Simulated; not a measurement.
Formation energies of neutral defects against the elements (graphite for carbon, diatomic gases, S8), in kesterite Cu2ZnSnS4 (eV), each at one geometry relaxed with PBE and evaluated with PBE, r2SCAN. Set-up: 64-site cell; 2×2×2 shifted k-points; no spin–orbit coupling; no Hubbard U; the functional closes the host's gap; finite-size errors of tenths of an eV. The rows are drawn at random from this host's settled ones; left out are rows whose spin state changes with the functional.

```
defect             x: PBE (eV)  y: r2SCAN (eV)
-----------------  -----------  --------------
Cu on the Sn site         1.18            1.58
S vacancy                 1.57            2.02
Zn vacancy                2.10            2.52
Sn vacancy                3.08            3.77
Sn on the Zn site         1.92               ?
```

**Question.** Fit a straight line to the 4 complete rows and predict the last.

**Answer.** Means: x = 1.982, y = 2.473; Sxx = 2.0325, Sxy = 2.3325. Slope 2.3325 / 2.0325 = 1.15, intercept 2.473 − 1.15 × 1.982 = 0.19 eV; the rows scatter by 0.07 eV about the line, and R² = 1.00. Prediction: 0.19 + 1.15 × 1.92 = 2.40 eV. The calculation gave 2.08 eV, 0.32 eV below the line, outside twice its scatter.
